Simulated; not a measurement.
Amorphous Si24O48Co, 73 atoms at 2.37 g/cm³, one PBE-relaxed geometry, zone centre. Methods: PBE, scalar-relativistic without spin-orbit coupling; r2SCAN, scalar-relativistic without spin-orbit coupling; HSE06, scalar-relativistic without spin-orbit coupling. Plane waves to 420 eV (r2SCAN 500 eV); exact exchange is cut at the cell's faces. All three runs are spin-polarised and ended at a total moment of 1 μB per cell; higher-spin states of the cobalt, which could lie lower and have other spacings, were not compared. The level spacing at the Fermi energy can part levels of unlike spin. At PBE the levels at the filled edge of the gap are localised (band-tail or defect states).

A CHGNet melt-quench gave the starting glass, which DFT then relaxed. O atoms were pushed apart under 1.9 Å during the dynamics, to hinder bonds among them. The hot cell started wider than the set density and was brought back towards it in steps. It is the lowest in DFT energy of 2 quenches. It is a model cell: composition and starting density were chosen by hand, and all elements were melted together. No dispersion term was used. Its density started from a set value of 2.27 and ended at 2.37 g/cm³. The simulated quench (nominally 480 K/ps over its main leg) is rapid and tends to freeze in more defects than a deposited or slowly cooled glass has. One small periodic cell is one sample of the glass; other quenches scatter about these values. Volume and shape were free in the relaxation. On a 2×2×2 Γ-centred mesh force components of up to 0.16 eV/Å stay, since the relaxation ran on the zone centre alone.

The relaxation ran on the zone centre alone. At PBE the level spacing at the Fermi energy is 0.89 eV on a 2×2×2 Γ-centred mesh, and the spacing at the zone centre alone 0.98 eV.

What zone-centre spacing does r2SCAN give, roughly?

1.36 eV (+0.38 eV against PBE).

What zone-centre spacing does HSE06 give, roughly?

1.85 eV (+0.87 eV against PBE).

The highest filled and the lowest empty state spread over these numbers of atoms (participation numbers): PBE: 1.4 and 38.9; r2SCAN: 2.4 and 47.0; HSE06: 4.4 and 57.1.
